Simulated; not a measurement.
A periodic model of molten Si$_{24}$O$_{48}$La: The frame is taken from the liquid, at a set temperature of 3500 K (mean kinetic temperature of the stretch 3597 K), run with the CHGNet potential and a short-range wall. O atoms were pushed apart under 1.9 Å during the dynamics, to hinder bonds among them. The volume is set by the preparation, not predicted. It is a model cell: composition and starting density were chosen by hand, and all elements were melted together. Formal charges leave 3 electrons over. Levels lie close to the Fermi energy in this frame, and no moments were tried. The stretch lasted under a few ps.

```yaml
crystal:
  lattice:
    - [10.35252, 0.00000, 0.00000]
    - [0.00000, 10.35252, 0.00000]
    - [0.00000, 0.00000, 10.35252]
  atoms:
    - { symbol: Si, position: [0.72556, 0.53497, 0.05063] }
    - { symbol: Si, position: [0.82914, 0.66963, 0.40003] }
    - { symbol: Si, position: [0.32480, 0.14295, 0.60731] }
    - { symbol: Si, position: [0.79038, 0.16084, 0.62072] }
    - { symbol: Si, position: [0.41458, 0.40314, 0.72217] }
    - { symbol: Si, position: [0.03277, 0.08768, 0.68439] }
    - { symbol: Si, position: [0.05090, 0.95615, 0.08169] }
    - { symbol: Si, position: [0.58988, 0.80699, 0.96414] }
    - { symbol: Si, position: [0.26771, 0.62577, 0.61370] }
    - { symbol: Si, position: [0.17790, 0.51908, 0.97095] }
    - { symbol: Si, position: [0.05137, 0.82391, 0.82616] }
    - { symbol: Si, position: [0.96368, 0.13997, 0.16451] }
    - { symbol: Si, position: [0.64731, 0.46585, 0.35129] }
    - { symbol: Si, position: [0.99933, 0.67927, 0.13478] }
    - { symbol: Si, position: [0.48420, 0.59969, 0.54292] }
    - { symbol: Si, position: [0.63844, 0.40141, 0.76921] }
    - { symbol: Si, position: [0.55514, 0.90932, 0.23594] }
    - { symbol: Si, position: [0.23791, 0.24269, 0.11542] }
    - { symbol: Si, position: [0.32124, 0.07792, 0.26706] }
    - { symbol: Si, position: [0.69169, 0.17901, 0.32022] }
    - { symbol: Si, position: [0.64622, 0.80691, 0.47702] }
    - { symbol: Si, position: [0.06003, 0.26399, 0.91149] }
    - { symbol: Si, position: [0.29417, 0.78415, 0.89257] }
    - { symbol: Si, position: [0.60220, 0.96952, 0.73272] }
    - { symbol: O, position: [0.62121, 0.69577, 0.58481] }
    - { symbol: O, position: [0.93968, 0.11920, 0.56234] }
    - { symbol: O, position: [0.99461, 0.91262, 0.69951] }
    - { symbol: O, position: [0.31389, 0.61510, 0.95517] }
    - { symbol: O, position: [0.98808, 0.99455, 0.22364] }
    - { symbol: O, position: [0.50836, 0.54253, 0.39374] }
    - { symbol: O, position: [0.79026, 0.84310, 0.39525] }
    - { symbol: O, position: [0.61089, 0.47887, 0.18972] }
    - { symbol: O, position: [0.10418, 0.59319, 0.08319] }
    - { symbol: O, position: [0.36435, 0.18464, 0.16467] }
    - { symbol: O, position: [0.34822, 0.20945, 0.40635] }
    - { symbol: O, position: [0.16507, 0.07944, 0.61441] }
    - { symbol: O, position: [0.34666, 0.69093, 0.50537] }
    - { symbol: O, position: [0.20059, 0.03817, 0.16282] }
    - { symbol: O, position: [0.01233, 0.25533, 0.06416] }
    - { symbol: O, position: [0.23765, 0.41736, 0.07735] }
    - { symbol: O, position: [0.95737, 0.05977, 0.00189] }
    - { symbol: O, position: [0.76305, 0.52299, 0.41755] }
    - { symbol: O, position: [0.85872, 0.55772, 0.09743] }
    - { symbol: O, position: [0.22104, 0.75557, 0.74174] }
    - { symbol: O, position: [0.40926, 0.95763, 0.30227] }
    - { symbol: O, position: [0.16369, 0.86061, 0.94018] }
    - { symbol: O, position: [0.43019, 0.86698, 0.93914] }
    - { symbol: O, position: [0.31622, 0.32122, 0.63244] }
    - { symbol: O, position: [0.73500, 0.06975, 0.74055] }
    - { symbol: O, position: [0.69899, 0.28819, 0.65390] }
    - { symbol: O, position: [0.89430, 0.64640, 0.53784] }
    - { symbol: O, position: [0.55101, 0.49206, 0.66190] }
    - { symbol: O, position: [0.62581, 0.66320, 0.02968] }
    - { symbol: O, position: [0.33748, 0.54759, 0.72805] }
    - { symbol: O, position: [0.18451, 0.15486, 0.94904] }
    - { symbol: O, position: [0.59352, 0.91727, 0.07166] }
    - { symbol: O, position: [0.62046, 0.05521, 0.26670] }
    - { symbol: O, position: [0.43417, 0.04204, 0.65746] }
    - { symbol: O, position: [0.52848, 0.78883, 0.33433] }
    - { symbol: O, position: [0.51386, 0.31873, 0.80570] }
    - { symbol: O, position: [0.97870, 0.23500, 0.77463] }
    - { symbol: O, position: [0.63576, 0.83088, 0.80778] }
    - { symbol: O, position: [0.06907, 0.44586, 0.87601] }
    - { symbol: O, position: [0.97142, 0.80846, 0.09267] }
    - { symbol: O, position: [0.97008, 0.70543, 0.84799] }
    - { symbol: O, position: [0.70153, 0.42773, 0.89372] }
    - { symbol: O, position: [0.82531, 0.22857, 0.24060] }
    - { symbol: O, position: [0.18398, 0.53595, 0.54040] }
    - { symbol: O, position: [0.93524, 0.65025, 0.29666] }
    - { symbol: O, position: [0.73558, 0.14591, 0.47609] }
    - { symbol: O, position: [0.60570, 0.90796, 0.58493] }
    - { symbol: O, position: [0.59832, 0.29952, 0.36710] }
    - { symbol: La, position: [0.97147, 0.49796, 0.64398] }
```

All values below come from PBE, scalar-relativistic without spin-orbit coupling (plane waves to 420 eV, PAW). Sampling: the zone centre alone; Fermi-Dirac width 0.1 eV; no spin polarisation, though the count of electrons is odd. One k-point is coarse where levels lie close to the Fermi energy, as here: forces can move by some tenths of an eV/Å on a denser mesh.

Q: What static pressure (without the ions' kinetic part) does the frame have on this sampling and cutoff?

A: -0.14 GPa

Q: Predict the force on each atom.

A: 
| atom | Fx | Fy | Fz |
|---|---|---|---|
| Si1 | -8.12 | -1.65 | 0.47 |
| Si2 | 1.89 | 1.93 | 0.93 |
| Si3 | -0.42 | 1.43 | -3.77 |
| Si4 | -1.92 | -0.81 | -2.70 |
| Si5 | -2.36 | 0.74 | -1.82 |
| Si6 | -2.49 | -1.80 | -0.09 |
| Si7 | 1.13 | -1.07 | 0.96 |
| Si8 | -1.61 | -0.98 | -1.63 |
| Si9 | -1.93 | 3.25 | 4.31 |
| Si10 | 2.72 | -0.60 | 1.61 |
| Si11 | 0.41 | 1.31 | -4.75 |
| Si12 | -4.24 | 2.91 | 0.36 |
| Si13 | -8.78 | -5.34 | -5.66 |
| Si14 | -5.85 | -9.49 | 6.25 |
| Si15 | 3.64 | 1.60 | -3.04 |
| Si16 | 1.13 | -3.95 | -6.68 |
| Si17 | -1.44 | 3.60 | 0.02 |
| Si18 | -4.39 | 3.07 | -3.55 |
| Si19 | -0.12 | 1.45 | 3.68 |
| Si20 | 1.67 | 1.10 | 3.85 |
| Si21 | -1.14 | 2.56 | -1.53 |
| Si22 | 1.12 | -0.90 | 1.30 |
| Si23 | 3.43 | -3.29 | 0.22 |
| Si24 | 0.43 | 0.75 | -3.51 |
| O25 | -1.85 | -3.59 | -1.99 |
| O26 | -1.19 | 1.22 | 2.09 |
| O27 | 1.64 | 2.43 | 2.97 |
| O28 | -2.19 | 2.84 | -1.36 |
| O29 | -1.11 | 1.64 | 1.69 |
| O30 | 0.83 | -0.62 | 2.61 |
| O31 | -2.50 | -4.04 | 1.35 |
| O32 | 3.94 | 0.74 | -1.84 |
| O33 | 0.94 | 0.73 | 0.51 |
| O34 | 5.14 | 1.36 | -0.97 |
| O35 | -1.99 | -4.75 | 1.04 |
| O36 | 5.61 | 1.49 | 0.02 |
| O37 | 4.39 | 1.57 | -0.31 |
| O38 | -1.13 | -1.93 | -0.76 |
| O39 | -0.89 | 3.75 | 0.59 |
| O40 | 1.10 | -4.52 | -0.46 |
| O41 | 0.41 | -2.57 | 0.48 |
| O42 | 2.58 | 0.93 | 0.85 |
| O43 | 5.04 | 1.79 | 0.18 |
| O44 | 0.15 | 0.17 | 0.31 |
| O45 | -0.50 | 0.26 | -1.94 |
| O46 | -1.48 | 1.78 | 1.09 |
| O47 | -2.79 | -3.11 | -1.70 |
| O48 | 0.49 | -2.86 | 1.13 |
| O49 | -1.05 | -1.48 | 0.14 |
| O50 | 1.40 | 3.75 | 2.13 |
| O51 | 1.22 | 1.24 | 2.19 |
| O52 | -0.77 | -0.65 | -0.01 |
| O53 | 0.40 | 1.23 | -1.94 |
| O54 | 1.71 | -1.96 | 1.53 |
| O55 | 0.27 | 3.86 | -0.94 |
| O56 | 1.20 | -0.17 | 3.91 |
| O57 | 0.16 | -1.87 | -0.71 |
| O58 | -0.28 | 1.15 | 1.34 |
| O59 | 4.99 | -0.86 | 1.87 |
| O60 | -3.17 | -0.97 | 1.50 |
| O61 | 1.48 | -1.72 | 0.06 |
| O62 | -0.02 | 0.16 | 3.00 |
| O63 | 1.10 | -1.95 | 0.13 |
| O64 | -0.36 | 8.42 | -2.91 |
| O65 | -1.20 | -2.91 | 0.26 |
| O66 | 4.23 | 3.83 | 7.27 |
| O67 | 1.51 | -2.18 | -1.19 |
| O68 | -6.39 | -3.30 | -0.98 |
| O69 | 3.65 | 0.84 | -4.41 |
| O70 | -0.65 | -1.07 | -1.81 |
| O71 | 0.42 | 2.92 | -0.28 |
| O72 | 1.69 | 2.95 | -1.08 |
| La73 | 1.07 | 0.23 | 0.14 |
(forces in eV/Å)
